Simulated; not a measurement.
## Yb in the fcc (Cu type) structure (space group Fm-3m, No. 225)

```
Yb
1.0
    0.00000     2.53338     2.53338
    2.53338     0.00000     2.53338
    2.53338     2.53338     0.00000
Yb
1
Direct
  0.00000   0.00000   0.00000
```

All numbers come from PBEsol (PAW; 420 eV plane waves; no spin-orbit coupling), earlier PAW set. Settings: 16×16×16 k-points, 0.05 eV Fermi–Dirac smearing.

```yaml
volume_per_atom: 32.52 Å³
density: 8.84 g/cm³
band_gap: zero
total_energy: -13676.782 eV/atom (σ→0; compares only within this code and set-up)
```

The state of the 4f shell was not checked for lower solutions. No phonon test of stability was made. Seeded moments were not kept for the base. All final runs are without spin polarisation.
